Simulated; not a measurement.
# NiO: ↑↓ start, q = (0, 1/2, 1/2), 4 atoms

Base system: NiO in the rock salt structure (space group Fm-3m, No. 225; a = 4.116 Å; ferromagnetic).

One thing is altered: the moments start antiparallel in the pattern ↑↓ in a 4-atom cell (cell doubled with q = (0, 1/2, 1/2) in the reciprocal basis of the base; the spin flips from one Ni plane to the next along a cube edge), and the cell is relaxed again.

Calculations: PBEsol (plane waves to 420 eV, PAW, no spin-orbit coupling). k-mesh 16×16×11 (Γ-centred); smearing 0.05 eV (Fermi–Dirac), for the changed cell.

The shortest interatomic distance falls by 1.0 pm to 204.8 pm and the energy per atom stays essentially unchanged (to 0.01 eV only: unlike meshes or grids). The band gap remains zero and the magnetic state goes from ferromagnetic to antiferromagnetic (moments cancel). The largest site moment decreases by 0.689 μB to 0.34 μB.

Cost of the whole job for the changed cell (relaxation, final SCF and bands): about 11 core-minutes (a rough figure).

The magnetic state is the one reached from the starting moments; the real material's order can differ, and small cells can't hold many antiferromagnetic ones. Stability against distortions was not tested. No Hubbard U is applied, and correlation can decide whether such a compound is a metal. Real NiO is an antiferromagnetic insulator at low temperature, but with another order: its spins flip from plane to plane along a body diagonal of the cube. That order was not run here, so the metallic state with small moments is not PBEsol's result for it.

The program is an electronic-structure code.
